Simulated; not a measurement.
Start from Ca in the fcc (Cu type) structure (space group Fm-3m, No. 225; a = 5.527 Å; relaxed with 0.1 eV smearing). Axes: x, y, z lie along the cube axes.

Level of theory: PBE, spin-orbit coupling left out.

Perturbation: an isotropic linear strain of −2.00 %; the atoms relax in the strained cell.

Predict the stress tensor and what it implies for the stiffness.

Stress of the strained cell less that of the base (GPa, compression positive):
```
    1.2     0.0     0.0
    0.0     1.2     0.0
    0.0     0.0     1.2
```

Then B = −ΔP/(ΔV/V₀) with ΔV/V₀ = -0.0588 gives secant stiffness values (nonlinear terms included at this strain): B ≈ 20 GPa.

As a check, the harmonic strain energy −½ V₀ Δσ:ε is 9.2 meV/atom; the computed energy rise is 8.8 meV/atom.

Whether these cells are dynamically stable was not tested.
